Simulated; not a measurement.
# Unnamed-code run on a (100) slab of MgSe (cut from a parent of space group no. 225; 8 atoms in the cell): self-consistent single point

Method of the run: PBE (plane waves, PAW; the unnamed code).

The input file:

Unnamed-code input:
```yaml
crystal:
  lattice:
    - [3.88010700, 0.00000000, 0.00000000]
    - [-3.88010700, 3.88010700, 0.00000000]
    - [0.00000000, 0.00000000, 22.23090200]
  atoms:
    - { symbol: Mg, position: [0.00000000, 0.00000000, 0.43829100] }
    - { symbol: Mg, position: [0.00000000, 0.50000000, 0.31487700] }
    - { symbol: Mg, position: [0.00000000, 0.00000000, 0.68512300] }
    - { symbol: Mg, position: [0.00000000, 0.50000000, 0.56170900] }
    - { symbol: Se, position: [0.00000000, 0.00000000, 0.31487700] }
    - { symbol: Se, position: [0.00000000, 0.50000000, 0.43829100] }
    - { symbol: Se, position: [0.00000000, 0.00000000, 0.56170900] }
    - { symbol: Se, position: [0.00000000, 0.50000000, 0.68512300] }
basis:
  ecutwfc: 420.0 eV
kpoints:
  mp_grid: { grid: [7, 7, 1] }
hamiltonian:
  xc: pbe
  pseudopotentials: { kind: paw }
scf:
  occupations: { method: fermi_dirac, width: 0.02 eV }
output:
  forces: true
  eigenvalues: true
  stress: true
```

Log, with long lists cut:

```
WARN dft: RAYON_NUM_THREADS=1 ignored (pool sized by the plan → 1); use --threads N
Pseudopotentials: kind: paw
Pseudopotential: Mg, paw, valence charge 10
Pseudopotential: Se, paw, valence charge 16
Crystal: 8 atoms, lattice volume = 334.691 Å³
Basis set: ecut = 420 eV, 6579 PW (Γ), exchange–correlation on 54×80×300 points (8 copies of the dense FFT grid, shifted against one another)
Bands: 63, of which v1, the nominal top of the filled ones, is band 52 counted from 1 (51 counted from 0)
Symmetry: 16 space group operations
Space group: P4/nmm (ITA 129), of the structure as read, at distance tolerance 6.9e-5 Å
k-points: 10 of 49
Initial density: superposition of atomic densities (neutral atoms: chi_scale 0, normalization atom), corrected by the library's trained network
Initial wavefunctions: pseudopotential atomic-orbital guess
Eigensolver: davidson
Functional: x = pbe(κ = 0.804, μ = 0.2195149727645171), c = pbe(β = 0.06672455060314922)
SCF iter   1: F=—  HF=-29580.719301 eV  |F-HF|=—  |Δ(HF+E_count)|=         —  Δρ=9.16e-4  dr2=6.25e-3  ethr=1.77e-3  ⟨swp⟩=8.0  Hψ=2776  notcnv=0  defer=3
all-band conjugate gradients solve this SCF's bands
preconditioner: auto → Resta (q_TF=auto, 2.245 Å⁻¹)
SCF iter   2: F=—  HF=-29580.719199 eV  |F-HF|=—  |Δ(HF+E_count)|=   1.02e-4  Δρ=4.64e-4  dr2=9.75e-4  ethr=6.01e-6  ⟨swp⟩=3.2  Hψ=1060  notcnv=0  defer=39
SCF iter   3: F=—  HF=-29580.719649 eV  |F-HF|=—  |Δ(HF+E_count)|=   4.51e-4  Δρ=2.14e-4  dr2=1.89e-4  ethr=9.37e-7  ⟨swp⟩=2.7  Hψ=812  notcnv=0  defer=39
SCF iter   4: F=—  HF=-29580.719839 eV  |F-HF|=—  |Δ(HF+E_count)|=   1.90e-4  Δρ=4.65e-5  dr2=7.93e-6  ethr=1.82e-7  ⟨swp⟩=2.8  Hψ=828  notcnv=0  defer=39
SCF iter   5: F=—  HF=-29580.720045 eV  |F-HF|=—  |Δ(HF+E_count)|=   2.06e-4  Δρ=1.31e-5  dr2=7.19e-7  ethr=7.63e-9  ⟨swp⟩=2.0  Hψ=1144  notcnv=0  defer=39
iter 6 met the thresholds in force, and the SCF goes on: an eigenvalue changes by 21.17 meV, over its tolerance of 10.00 meV (output.eigenvalues, Limitations)
SCF iter   6: F=-29580.720045 eV  HF=-29580.720045 eV  |F-HF|=3.19e-7  |Δ(HF+E_count)|=   5.37e-8  Δρ=4.21e-6  dr2=7.23e-8  ethr=9.62e-11  ⟨swp⟩=19.7  Hψ=3452  notcnv=0
SCF iter   7: F=-29580.720045 eV  HF=-29580.720045 eV  |F-HF|=6.49e-9  |Δ(HF+E_count)|=   3.37e-7  Δρ=1.05e-6  dr2=4.46e-9  ethr=6.95e-11  ⟨swp⟩=7.4  Hψ=2538  notcnv=0
SCF 1 converged in 7 iterations: F = -29580.720045 eV  dr2 = 4.46e-9
SCF converged after 7 iterations
an eigenvalue changed by more than its tolerance at an iteration that met the thresholds in force, so the SCF went on 1 time …
Free energy (F): -29580.720045 eV
Harris-Foulkes:  -29580.720045 eV  (|F-HF|=6.49e-9)
Internal energy: -29580.720045 eV  (E = F + TS)
E sigma→0 (E₀):  -29580.720045 eV
Fermi energy:    2.274223 eV
--- Per-component energies (eV) ---
  E_band       = -3462.794601
  E_kinetic    = 782.552933
  E_local      = -80255.366620  (includes V_loc(G=0)·N_el)
  E_nonlocal   = -2005.211350
  E_hartree    = 38899.628812
  E_xc         = -536.238985
  E_vxc        = -546.958045  (∫ρ·V_xc dr)
  E_paw        = -8815.001936  (= ΣΔE_a)
  E_vpaw       = 762.924880  (= ΣTr[D̂ρ^β])
  E_aug_tail   = -0.002391  (compensation charges beyond the density's cutoff)
  E_ewald      = 22348.919491
  E_smearing   = -0.000000  (= −TS)
  E_closure    = 0.000000  (closes the sum)
  Σ components = -29580.720045   (vs F -29580.720045, Δ=0.00e0)
--- Forces (eV/Å), atoms counted from 1 ---
  atom   1  Mg    -0.00000000     0.00000000    -0.08138827
  atom   2  Mg     0.00000000     0.00000000     0.56057100
  atom   3  Mg     0.00000000     0.00000000    -0.56057100
  atom   4  Mg     0.00000000     0.00000000     0.08138827
  atom   5  Se     0.00000000     0.00000000    -0.52011265
  atom   6  Se    -0.00000000     0.00000000    -0.04106142
  atom   7  Se     0.00000000     0.00000000     0.04106142
  atom   8  Se    -0.00000000     0.00000000     0.52011265
  max |Σ_I F_I| component: 1.11e-16 eV/Å
--- Stress (GPa, compression-positive) ---
       -0.836758       0.000000      -0.000000
        0.000000      -0.836758      -0.000000
       -0.000000      -0.000000       0.001248
  P = ⅓ Tr σ = -0.5574 GPa (-5.574 kbar)
  The stress holds the Pulay correction. Without it, at fixed plane waves, as pw.x and ABINIT print it: P = -0.5607 GPa
--- Band table (eV; the first three rows and the last of 10) ---
  k-point 0: bands = ["-74.4337", "-74.4337", "-73.8268", "-73.8267", "-44.8129", "-44.8129", "-44.8073", "-44.8073", "-44.7810", "-44.7810", "-44.7810", "-44.7810", "-44.7764", "-44.7764", "-44.7124", "-44.7123", "-44.7072", "-44.7071", "-44.7049", [...]
  k-point 1: bands = ["-74.4337", "-74.4337", "-73.8268", "-73.8267", "-44.8130", "-44.8130", "-44.8072", "-44.8072", "-44.7810", "-44.7810", "-44.7810", "-44.7810", "-44.7764", "-44.7764", "-44.7124", "-44.7123", "-44.7073", "-44.7071", "-44.7049", [...]
  k-point 2: bands = ["-74.4337", "-74.4337", "-73.8267", "-73.8267", "-44.8131", "-44.8131", "-44.8071", "-44.8071", "-44.7811", "-44.7811", "-44.7810", "-44.7810", "-44.7764", "-44.7764", "-44.7124", "-44.7123", "-44.7074", "-44.7073", "-44.7049", [...]
  k-point 9: bands = ["-74.4336", "-74.4336", "-73.8267", "-73.8267", "-44.8131", "-44.8131", "-44.8066", "-44.8066", "-44.7811", "-44.7811", "-44.7811", "-44.7811", "-44.7762", "-44.7762", "-44.7121", "-44.7121", "-44.7074", "-44.7073", "-44.7050", [...]
```

The run converged in 7 iterations.

The starting cell has typed, rounded lattice constants, without a prior relaxation at this level. The slab is cut from that crystal, and its faces are unrelaxed. Its lattice was rescaled by up to half a per cent. Spin polarisation is off, though cut faces can carry moments; a gap of a slab can lie between surface states. Another mesh or the band path of this cell gives a smaller gap, so this value is not converged in the mesh.
